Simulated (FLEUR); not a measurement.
Band structure of AlB2 (P6/mmm, 3 atoms in the cell).

```xyz
3
Lattice="1.5160 -2.6258 0.0000 1.5160 2.6258 0.0000 0.0000 0.0000 3.2838" Properties=species:S:1:pos:R:3 pbc="T T T"
Al     0.0000     0.0000     0.0000
B      1.5160     0.8753     1.6419
B      1.5160    -0.8753     1.6419
```

Computed with FLEUR with PBE, all-electron FLAPW (FLEUR), scalar-relativistic valence.

Settings: Kmax = 3.9 1/bohr; GmaxXC = 13.7 1/bohr; xcFunctional = pbe; jspins = 1; l_soc = F; mode = hist; fermiSmearingEnergy = 0.00499791 Htr; mesh (inpgen div1-3) = 16 16 13; inpgen gamma flag = true; Gmax = 13.7 1/bohr; numbands = 0; maxIterBroyd = 15; imix = Anderson; alpha = 0.05.

The starting cell has typed, rounded lattice constants, without a prior relaxation at this level. Its lattice was rescaled by a random factor within 2.5 % of one. Values depend on the basis (sphere radii, cutoffs, local orbitals), which need not be converged.

Levels in eV from the Fermi level, bands 1 to 7:
```json
[
 {"point": "Γ", "1": "-15.71", "2": "-5.15", "3": "-1.72", "4": "-1.72", "5": "-0.70", "6": "3.16", "7": "3.16"},
 {"point": "M", "1": "-11.33", "2": "-11.09", "3": "-4.72", "4": "-1.45", "5": "0.97", "6": "1.13", "7": "3.22"},
 {"point": "K", "1": "-9.98", "2": "-9.98", "3": "-9.34", "4": "0.22", "5": "0.22", "6": "4.13", "7": "4.13"},
 {"point": "A", "1": "-13.69", "2": "-11.25", "3": "-1.09", "4": "-1.09", "5": "4.31", "6": "4.31", "7": "6.17"},
 {"point": "L", "1": "-9.62", "2": "-9.58", "3": "-6.89", "4": "-5.14", "5": "-4.03", "6": "3.41", "7": "4.57"},
 {"point": "H", "1": "-8.42", "2": "-8.42", "3": "-8.09", "4": "-5.22", "5": "-5.22", "6": "-1.78", "7": "8.66"}
]
```
